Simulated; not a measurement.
# ZnSe: response to strain

The parent structure is ZnSe in the zinc blende structure (space group F-43m, No. 216).

```xyz
2
Lattice="0.0000 2.8665 2.8665 2.8665 0.0000 2.8665 2.8665 2.8665 0.0000" Properties=species:S:1:pos:R:3 pbc="T T T"
Zn     0.0000     0.0000     0.0000
Se     1.4332     1.4332     1.4332
```

Cartesian axes are those of the cell as printed.

Strains are applied to the cell and any free atomic positions relax.

The values are results of PBE (PAW; 420 eV plane waves; without spin-orbit coupling), not measurements.

Candidates:
(a) tensor shear ε_xy = +1.43 %
(b) tensor shear ε_xy = +2.00 %
(c) tensor shear ε_xy = +0.29 %

Notes on the quantities. energy relative to the base: free energy F.

### Question
Order them by energy relative to the base, highest first.

### Answer
(b) tensor shear ε_xy = +2.00 % (+4.4 meV/atom), (a) tensor shear ε_xy = +1.43 % (+2.2 meV/atom), (c) tensor shear ε_xy = +0.29 % (+0.1 meV/atom)

Whether these cells are dynamically stable was not tested.
